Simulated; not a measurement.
Start from La₂O₃ (space group P-3m1, No. 164; a = 3.940 Å, c = 6.188 Å).

All numbers come from PBE, PAW, 420 eV (scalar-relativistic without spin-orbit coupling).

Carriers are added at fixed cell with a uniform background, and the atoms are relaxed; all runs are without spin polarisation, so magnetism or localisation of holes in the O 2p bands was not tested; the Fermi–Dirac width is that of 300 K.

One change was made to it. Results:

The gap between the host's bands goes up by 0.33 eV (3.83 eV → 4.16 eV); the Fermi level relative to the doped band's edge (positive inside the band; to 0.05 eV) comes out as +0.10 eV; the gap character goes from indirect, L → M to indirect, H–A (21 % along) → M.

Task: What was done to the base?
(A) holes 3.0×10^21 cm⁻³
(B) holes 7.0×10^21 cm⁻³
(C) electrons 2.0×10^21 cm⁻³

Result: B, holes 7.0×10^21 cm⁻³. For comparison, the gap between the host's bands in the other runs: holes 3.0×10^21 cm⁻³ gives 3.99 eV; electrons 2.0×10^21 cm⁻³ gives 3.83 eV.

Carriers are added with a uniform compensating background; total energy and stress of such cells depend on the potential's zero and are not compared; many-body gap narrowing is missing at this level. No phonon test of stability was made.
